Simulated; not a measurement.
The parent structure is TaC in the rock salt structure (space group Fm-3m, No. 225; a = 4.4400 Å).

Perturbation: full substitution C → Pb, then cell and atoms are relaxed.

Levels (PAW): PBEsol (420 eV, no spin-orbit coupling); PBEsol+SOC (420 eV, noncollinear with spin-orbit coupling).

The geometry is relaxed with PBEsol.

- PBEsol pressure: 0.0 GPa

Problem. Predict the pressure from PBEsol+SOC.

Solution. The pressure goes from zero to -0.6 GPa.

Single points use the geometry relaxed with PBEsol. The spin-orbit shifts are approximate. No phonon test of stability was made. As relaxed here, TaPb is a hypothetical phase, not in the database extracts checked. The runs without spin-orbit coupling are not spin-polarised. An odd electron count without spin: TaPb and TaC. TaPb has a high density of states at the Fermi level and may be magnetic at this level.
